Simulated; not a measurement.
**A computed series for hypothetical fluorite ZrS2: pressure series**

The parent structure is ZrS2 in the fluorite structure (space group Fm-3m, No. 225; a = 6.189 Å; a hypothetical phase, not in the database extracts checked).

Cell and atoms are relaxed at each pressure.

The values are results of an electronic-structure code, PBEsol, PAW, cutoff 420 eV, no SOC, not measurements.

```json
[
 {"P (GPa)": "-2.01", "V (Å³/atom)": "20.123"},
 {"P (GPa)": "-1.01", "V (Å³/atom)": "19.934"},
 {"P (GPa)": "3.00", "V (Å³/atom)": "19.255"},
 {"P (GPa)": "7.01", "V (Å³/atom)": "18.674"},
 {"P (GPa)": "15.00", "V (Å³/atom)": "17.721"},
 {"P (GPa)": "30.00", "V (Å³/atom)": "16.386"},
 {"P (GPa)": "50.00", "V (Å³/atom)": "15.112"},
 {"P (GPa)": "74.99", "V (Å³/atom)": "13.962"},
 {"P (GPa)": "99.99", "V (Å³/atom)": "13.082"}
]
```

Fit a third-order Birch–Murnaghan equation of state.

Least squares on P(V) = (3B₀/2)[(V₀/V)^(7/3) − (V₀/V)^(5/3)]·[1 + (3/4)(B₀′ − 4)((V₀/V)^(2/3) − 1)] gives V₀ = 19.75 Å³/atom, B₀ = 114 GPa and B₀′ = 3.7.

Load acts through the strain it causes; cell and atoms are relaxed under it. Stability against distortions was not tested. No other phases were tried under pressure. The final runs are not spin-polarised.
